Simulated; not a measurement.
# The (112) surface of germanium, unpaired: 0 pairs of surface atoms bonded, H on every dangling bond (bottom of the slab: unlike the top, 1 pair of surface atoms bonded, H on every dangling bond, free)

Level of theory: r2SCAN, at the PBE geometry (plane waves to 500 eV, PAW).

Set-up: 54 atoms, 13.5 Å thick at the start with caps and adatoms (thin: gaps and levels are the slab's own); mesh 4x3x1; 0.025 eV smearing; dipole correction on; single point; no symmetry held, on the structure that PBE left; no spin, no spin-orbit, no U. It is one candidate, not shown to be the stable structure of the face.

```json
{
 "gap_of_the_slab_on_its_k_mesh": "1.02 eV",
 "highest_filled_level_below_the_top_vacuum_level": "4.74 eV",
 "cost": "about 30 core-minutes (a rough figure)"
}
```
